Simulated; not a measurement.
Levels about the gap of amorphous Si14B14C14N28 (70 atoms in a cell of 853 Å³, 2.15 g/cm³; zone centre alone, so wide bands show as single levels with stretches between that a denser mesh fills), at the geometry that PBE relaxed, where it gives -2.0 GPa on a denser mesh. The participation number counts the atoms over which a state spreads; weights are charges in smoothed Voronoi cells. The levels come from a single point, so bond lengths are those of that geometry. Method of the levels: PBE, scalar-relativistic without spin-orbit coupling. Sampling: the zone centre alone; Fermi-Dirac width 0.02 eV; no spin polarisation. At PBE the highest filled level is the most localised of those listed (a band-tail or defect state); its neighbours in energy, at -0.72 and 0.41 eV, spread over more atoms.

The cell was made by melting and quenching with the CHGNet potential and then relaxed with DFT. N atoms were pushed apart under 1.9 Å during the dynamics, to hinder bonds among them. The hot cell started wider than the set density and was brought back towards it in steps. It is the lowest in DFT energy of 2 quenches. It is a model cell: composition and starting density were chosen by hand, and all elements were melted together. No dispersion term was used. Its density started from a set value of 2.15 and ended at 2.15 g/cm³. The quench (nominally 630 K/ps over its main leg) was far faster than any real one, so the model tends to hold more defects than a real film. A cell of this size samples the disorder only roughly. The volume was held where the preparation left it, at a PBE pressure of -2.0 GPa (tension). Stress components on the final sampling reach 5.5 GPa. On a 2×2×2 Γ-centred mesh force components of up to 0.17 eV/Å stay, since the relaxation ran on the zone centre alone.

| E - E(highest filled), eV | filling | participation number | largest on | weight N | weight C | weight Si | weight B |
|---|---|---|---|---|---|---|---|
| -1.56 | filled | 10.4 | N, 2 neighbours | 0.79 | 0.07 | 0.08 | 0.06 |
| -1.54 | filled | 9.8 | N, 2 neighbours | 0.60 | 0.21 | 0.10 | 0.09 |
| -1.36 | filled | 23.2 | N, 3 neighbours | 0.53 | 0.24 | 0.10 | 0.12 |
| -1.11 | filled | 6.1 | Si, 2 neighbours | 0.26 | 0.26 | 0.44 | 0.05 |
| -0.92 | filled | 19.3 | N, 2 neighbours | 0.44 | 0.33 | 0.14 | 0.08 |
| -0.72 | filled | 7.2 | C, 3 neighbours | 0.27 | 0.52 | 0.10 | 0.11 |
| 0.00 | filled | 4.4 | Si, 3 neighbours | 0.24 | 0.15 | 0.50 | 0.10 |
| 0.41 | empty | 10.4 | C, 3 neighbours | 0.31 | 0.41 | 0.15 | 0.13 |
| 0.58 | empty | 8.2 | C, 3 neighbours | 0.25 | 0.48 | 0.10 | 0.17 |
| 1.01 | empty | 9.7 | C, 2 neighbours | 0.38 | 0.37 | 0.15 | 0.10 |
| 1.19 | empty | 9.5 | C, 2 neighbours | 0.36 | 0.35 | 0.20 | 0.10 |
| 1.24 | empty | 24.6 | C, 2 neighbours | 0.30 | 0.39 | 0.21 | 0.10 |
| 1.44 | empty | 24.0 | C, 2 neighbours | 0.31 | 0.42 | 0.16 | 0.12 |
| 1.69 | empty | 17.7 | B, 3 neighbours | 0.26 | 0.18 | 0.17 | 0.39 |

Most localised among these is the filled level at +0.00 eV, on a Si atom, which has 3 neighbours (N 1.78 Å, C 1.94 Å, N 1.96 Å).
